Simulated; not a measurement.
**CsSnBr3, pressure series**

Take CsSnBr₃ in the cubic perovskite structure (space group Pm-3m, No. 221) as the base.

```xyz
5
Lattice="5.8284 0.0000 0.0000 0.0000 5.8284 0.0000 0.0000 0.0000 5.8284" Properties=species:S:1:pos:R:3 pbc="T T T"
Cs     0.0000     0.0000     0.0000
Sn     2.9142     2.9142     2.9142
Br     0.0000     2.9142     2.9142
Br     2.9142     2.9142     0.0000
Br     2.9142     0.0000     2.9142
```

Cell and atoms are relaxed at each pressure.

Calculations: r2SCAN/PAW, no SOC.

Notes on the quantities. enthalpy: H = E + PV relative to the base's energy.

```
case                   enthalpy  band gap     density  shortest interatomic distance
----------------  -------------  --------  ----------  -----------------------------
base                          –   0.64 eV  4.12 g/cm³                       291.4 pm
pressure −2 GPa   -0.52 eV/atom   1.24 eV  3.66 g/cm³                       303.3 pm
pressure −1 GPa   -0.25 eV/atom   0.92 eV  3.92 g/cm³                       296.4 pm
pressure 0.3 GPa  +0.07 eV/atom   0.57 eV  4.17 g/cm³                       290.2 pm
pressure 0.7 GPa  +0.17 eV/atom   0.47 eV  4.24 g/cm³                       288.6 pm
pressure 1.5 GPa  +0.36 eV/atom   0.28 eV  4.37 g/cm³                       285.7 pm
pressure 3 GPa    +0.70 eV/atom      zero  4.59 g/cm³                       281.1 pm
pressure 5 GPa    +1.13 eV/atom      zero  4.83 g/cm³                       276.3 pm
pressure 7.5 GPa  +1.65 eV/atom      zero  5.09 g/cm³                       271.6 pm
pressure 10 GPa   +2.13 eV/atom      zero  5.32 g/cm³                       267.7 pm
```

A case with no gap was solved on a k-mesh chosen for an insulator, which is coarse for it. Load acts through the strain it causes; cell and atoms are relaxed under it. Stability against distortions was not tested. No other phases were tried under pressure. The final runs are not spin-polarised. Many cubic perovskites are stable only at high temperature; tilts and polar distortions were not tested. The zero or small gap of CsSnBr3 under pressure 1.5 GPa, CsSnBr3 under pressure 3 GPa, CsSnBr3 under pressure 5 GPa and CsSnBr3 under pressure 7.5 GPa can change with the level of theory.
